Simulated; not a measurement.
Base system: PbF$_{2}$ in the fluorite structure (space group Fm-3m, No. 225; a = 5.899 Å). Axes: x, y, z lie along the cube axes.

Level of theory: plane-wave PAW DFT at the PBEsol level (unnamed code 420 eV), scalar-relativistic without spin-orbit coupling.

It is then changed as follows: uniaxial strain ε_zz = −1.50 %, all other strain components held at zero, atoms relaxed at fixed cell.

**Question.** Predict the stress tensor and what it implies for the stiffness.

**Answer.** Stress of the strained cell less that of the base (GPa, compression positive):
```
   0.92    0.00    0.00
   0.00    0.92    0.00
   0.00    0.00    1.73
```

Then −Δσ_ii/ε with ε = -0.0150 gives secant stiffness values (nonlinear terms included at this strain): C33 ≈ 115 GPa, C13 ≈ 61 GPa and C23 ≈ 61 GPa.

Whether these cells are dynamically stable was not tested.
